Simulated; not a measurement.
Input and output of a self-consistent single point for MnO (R3m, 4 atoms in the cell) (unnamed code).

Computed with PBE+U (plane waves, PAW; the unnamed code).

```
MnO
1.0
    4.41780     2.20890     2.20890
    2.20890     4.41780     2.20890
    2.20890     2.20890     4.41780
Mn O
2 2
Direct
  0.00327   0.00327   0.00327
  0.50000   0.50000   0.50000
  0.25000   0.25000   0.25000
  0.75000   0.75000   0.75000
```
Moments meant for the start (each program seeds them in its own way; μB, in the order of the atoms Mn Mn O O): 5.0 -5.0 0.0 0.0.

Reference input (self-consistent single point, DFT, PBE+U, plane waves, default PAW files): basis.ecutwfc = 420 eV; kpoints.mp_grid.grid = 9 9 9; hamiltonian.xc = pbe; hamiltonian.pseudopotentials = {kind: paw} (the program's default PAW files); hamiltonian.hubbard.sites = [{species: Mn, l: d, u_eff: 3.9}] eV; magnetization.spin_polarized = true; scf.occupations.method = fermi_dirac; scf.occupations.width = 0.01 eV. This run's input differs from it in these lines:

Unnamed-code input:
```diff
@@ -13,3 +13,3 @@
 kpoints:
-  mp_grid: { grid: [9, 9, 9] }
+  mp_grid: { grid: [6, 6, 6] }
 hamiltonian:
```

Log, with long lists cut:

```
SCF iter   1: F=—  HF=-8932.695430 eV  |F-HF|=—  |Δ(HF+E_count)|=         —  Δρ=8.94e-2 (↑8.94e-2 ↓8.93e-2)  dr2=1.07e1  dr2_m=1.01e-1  M=0.000 μB ∫|m|=9.106 μB  β_m=1.00  ethr=3.10e-3  ⟨swp⟩=4.2  Hψ=7232  notcnv=0  defer=1
all-band conjugate gradients solve this SCF's bands
preconditioner: auto → none
   [... lines left out ...]
SCF iter  10: F=—  HF=-8931.161362 eV  |F-HF|=—  |Δ(HF+E_count)|=   8.82e-6  Δρ=4.04e-5 (↑3.97e-5 ↓4.04e-5)  dr2=8.52e-7  dr2_m=4.17e-7  M=0.000 μB ∫|m|=9.429 μB  β_m=0.44  ethr=4.29e-8  ⟨swp⟩=2.0  Hψ=2560  notcnv=0  defer=286
SCF iter  11: F=-8931.161362 eV  HF=-8931.161362 eV  |F-HF|=2.37e-8  |Δ(HF+E_count)|=   2.60e-8  Δρ=8.79e-6 (↑8.70e-6 ↓8.79e-6)  dr2=1.30e-8  dr2_m=2.51e-8  M=0.000 μB ∫|m|=9.429 μB  ethr=2.38e-10  ⟨swp⟩=8.1  Hψ=9961  notcnv=0
SCF 1 converged in 11 iterations: F = -8931.161362 eV  dr2 = 1.30e-8
Magnetization: 0.0000 μB (21.0000 up, 21.0000 down)
Absolute magnetization: 9.4303 μB (∫|ρ↑−ρ↓|, with the PAW one-centre terms)
Spin contamination: 4.9229 ħ² per cell (⟨S²⟩ above its minimum at these occupations)
Per-site moments (μB) at R_I (Å): [(4.190618799579833, 0.899421713737509), (-4.215648758363637, 0.9111712500000001), (-0.005073994318864196, 0.9111712500000001), (0.005088596302616585, 0.899421713737509)]
Free energy (F): -8931.161362 eV
Internal energy: -8931.161362 eV  (E = F + TS)
E sigma→0 (E₀):  -8931.161362 eV
Fermi energy:    13.098407 eV
--- Forces (eV/Å), atoms counted from 1 ---
  atom   1  Mn    -0.33005206    -0.33005206    -0.33005206
  atom   2  Mn     0.20607696     0.20607696     0.20607696
   [... lines left out ...]
--- Stress (GPa, compression-positive) ---
       10.074844      -1.226825      -1.226825
       -1.226825      10.074844      -1.226825
       -1.226825      -1.226825      10.074844
  P = ⅓ Tr σ = 10.0748 GPa (100.748 kbar)
  The stress holds the Pulay correction. Without it, at fixed plane waves, as pw.x and ABINIT print it: P = 9.4457 GPa
Occupation matrices written to occupation_matrices
```

The run converged in 11 iterations. 

The starting cell has typed, rounded lattice constants, without a prior relaxation at this level. Its lattice was rescaled by up to half a per cent. One atom was moved a little off its site on purpose. The magnetic order is the one reached from the typed start; others were not searched systematically. With U or open f shells several self-consistent states can exist. With a pressure of about 10 GPa the cell is away from its equilibrium volume at this level. The unnamed code's pressure includes its estimate of the finite-basis (Pulay) stress. Without the estimate this run gives 9.45 GPa.

These are the values that this program gave, and no reference: magnets with a U can end in a higher state.
